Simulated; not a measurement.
**A computed series for YOF: pressure series**

Take YOF (space group P4/nmm, No. 129; a = 3.811 Å, c = 5.421 Å; a cell from a computed database, its experimental status unchecked) as the base.

Cell and atoms are relaxed at each pressure.

Levels (PAW): PBEsol (420 eV, no spin-orbit coupling); HSE06 (420 eV, no spin-orbit coupling).

Band gaps by level, all at the geometries relaxed with PBEsol:

```csv
case,PBEsol,HSE06
base,5.03 eV,6.75 eV
pressure −1 GPa,5.00 eV,6.72 eV
pressure 0.3 GPa,5.04 eV,6.76 eV
pressure 0.7 GPa,5.05 eV,6.77 eV
pressure 1.5 GPa,5.07 eV,6.79 eV
pressure 3 GPa,5.11 eV,6.83 eV
pressure 5 GPa,5.15 eV,6.89 eV
pressure 10 GPa,5.21 eV,6.95 eV
```

Single points use the geometry relaxed with PBEsol. HSE06 was sampled on its mesh, a few special points and the semilocal edge points, so its gap is an upper bound. Load acts through the strain it causes; cell and atoms are relaxed under it. Stability against distortions was not tested. Competing high-pressure phases were not computed.
